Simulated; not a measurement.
# SnSe2: uniaxial strain ε_xx = +2.50 %

The parent structure is SnSe2 in the CdI2 type structure (space group P-3m1, No. 164; a = 3.840 Å, c = 6.007 Å; layered, stacked along the Cartesian z axis). Axes: x lies along a and z along c of the hexagonal cell.

One thing is altered: the cell is stretched by 2.50 % along x with no lateral relaxation, atoms relaxed at fixed cell.

All numbers come from PBE-D3(BJ) (PAW, without spin-orbit coupling). k-mesh 10×10×6 (Γ-centred); smearing 0.05 eV (Fermi–Dirac).

- Volume per atom = 26.21 Å³ (base 25.57 Å³)
- Space group = C2/m (No. 12) (base P-3m1 (No. 164))
- Shortest interatomic distance = 272.6 pm (base 273.0 pm)
- Energy relative to the base (free energy F) = +4.8 meV/atom
- Band gap = 0.24 eV (base 0.36 eV)
- Gap character = indirect, Γ–C (21 % along) → k = (0, 0.400, 1/3) in the run's primitive reciprocal basis
- Smallest direct gap = 0.61 eV (base 0.82 eV)
- Electron mass = 0.20 mₑ along x, 0.65 mₑ along y, 0.24 mₑ along z (off the special points)
- Largest internal atomic displacement = 0.013 Å
- Stress (xx, yy, zz, yz, xz, xy; compression positive) = (-2.34, -0.70, -0.44, 0.04, 0.00, 0.00) GPa

Final structure:

```yaml
crystal:
  lattice:
    - [3.93618, 0.00000, 0.00000]
    - [-1.96809, 3.32569, 0.00000]
    - [0.00000, 0.00000, 6.00656]
  atoms:
    - { symbol: Sn, position: [0.00000, 0.00000, 0.00000] }
    - { symbol: Se, position: [0.33380, 0.66760, 0.26321] }
    - { symbol: Se, position: [0.66620, 0.33240, 0.73679] }
```

Masses are band curvatures over ±0.01 Å⁻¹ around the edge. Stability against distortions was not tested. A zero or small gap of SnSe2 under uniaxial strain ε_xx = +2.50 % can be the functional's error rather than a property of the material. Labels are those of the standard path for the cell's own space group.
